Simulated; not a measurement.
System: interstitial Cu in Ta3N5 (Cmcm) (charge state +1). The step: a direct jump of one Cu atom; the atom moves 2.23 Å along (0.00, 0.00, 0.22) of the unit cell; the moving atom starts with neighbours 2 N at 1.95, N at 2.16 Å and ends with 2 N at 1.95, N at 2.16 Å. A PBE band (plane-wave PAW, the Γ point alone, 96 host sites, 60 SCF runs with any check of the saddle's order, static, no finite-size correction) gives a forward barrier of 0.39 eV. The check of the saddle point's order was inconclusive, and it lies on a symmetry element of the cell, where a band can be held. The charge state is imposed; whether it is stable for some Fermi level was not computed. Sites that were not tried may lie lower.

Single points at the band's start and saddle point can refine it. Rough cost of one point, in units of the band's mean SCF on the same machine:

| Level | Cost of one point |
|---|---|
| PBE, a 2×2×2 k-point mesh shifted by half a step | about 7 |
| r2SCAN at 500 eV, the Γ point alone | about 3 |

Question: Which of these move the barrier by more than 0.1 eV, and how far does each move it?

Answer: Not one does. PBE, a 2×2×2 k-point mesh shifted by half a step: -0.05 eV; r2SCAN at 500 eV, the Γ point alone: +0.02 eV. Each functional is compared with PBE at the same k-points.

The program is a quantum-chemistry and plane-wave code.
